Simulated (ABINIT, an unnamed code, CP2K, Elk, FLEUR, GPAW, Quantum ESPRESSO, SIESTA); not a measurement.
One structure in several programs: ZrS2 (P-3m1, 3 atoms in the cell)

Self-consistent single point.

```
CELL_PARAMETERS angstrom
      3.76484     0.00000     0.00000
     -1.88242     3.26045     0.00000
      0.00000     0.00000     6.16130
ATOMIC_POSITIONS crystal
  Zr 0.00000 0.00000 0.00000
  S  0.66667 0.33333 0.76209
  S  0.33333 0.66667 0.23791
```

All programs got the same cell, k-point mesh and kind of occupations (some realise fixed ones as a very narrow smearing) (in the unnamed code's words: kpoints.mp_grid.grid = 8 8 5; scf.occupations.method = fixed); potentials, basis and cutoffs are each program's usual ones.

```csv
code,model,pressure (GPa),largest force (eV/Å),gap on the mesh (eV),k-points,cutoff
GPAW,"PBE, GPAW PAW datasets PBE (gpaw-data 1.0.1)",-4.53,0.604,1.077,40,550 eV
Quantum ESPRESSO,"PBE, SSSP 1.1.2 efficiency (PBE) pseudopotentials",-4.27,0.585,1.079,40,40 Ry
FLEUR,"PBE, all-electron FLAPW (FLEUR), scalar-relativistic valence",–,0.572,1.079,40,Kmax 4.5 1/bohr
CP2K,"PBE, GPW, DZVP-MOLOPT-SR-GTH basis, GTH-PBE potentials (GTH_POTENTIALS)",-5.05,0.603,1.051,162,grid 500 Ry
ABINIT,"PBE, PAW (JTH v2.0 PBE PAW)",-4.35,0.594,1.077,40,42 Ry
Elk,"PBE, all-electron FP-LAPW, Elk's shipped species files, APW+lo basis with extra local orbitals",–,–,1.075,40,rgkmax 8
unnamed code,"PBE, PAW files",-4.21,0.577,1.077,40,default
SIESTA,"GGA PBE, numerical atomic orbitals DZP, PseudoDojo PBE standard norm-conserving potentials (rewritten from UPF to PSML)",-4.12,0.368,0.891,168,grid 300 Ry
```

A dash marks a value that a program does not give, or that is left out as unsure.

Gaps are read on the mesh.

The spread over the programs that give each value: pressure within 0.93 GPa; largest force within 0.236 eV/Å; gap on the mesh within 0.188 eV.

The starting cell comes from a database of computed structures (which also holds hypothetical and non-ambient phases and stackings), without a prior relaxation at this level. Its lattice was rescaled by a random factor within 2.5 % of one. On the unnamed code's run: In the base run, with a pressure of about -4 GPa the cell is away from its equilibrium volume at this level.

Q: Why do the programs differ, and what cannot be compared?

A: Differences of this kind can come from the potentials, where these differ, and from what each basis and cutoff leave unconverged. The zero of total energies and Fermi levels follows the potentials and each program's conventions, so they are not compared here. CP2K and SIESTA use small atom-centred bases, whose incompleteness enters pressures, forces and empty levels differently from a plane-wave cutoff. FLEUR and Elk treat all electrons, but the usual bases taken here (sphere radii, linearisation, local orbitals, empty states) were not tested for convergence, so the values are no reference for the others. The unnamed code's pressure is given at a fixed set of plane waves, as the other plane-wave codes print theirs. The programs reduce the same mesh by symmetry to different extents, which changes the work and not the result. In the gap, SIESTA (by 0.185) lies more than 0.12 eV from the median of the plane-wave programs. In the force vectors, SIESTA (by 0.221) lies more than 0.08 eV/Å from the median of the plane-wave programs.

The unnamed code is a program for electronic structure.

Keys are those of the unnamed code.
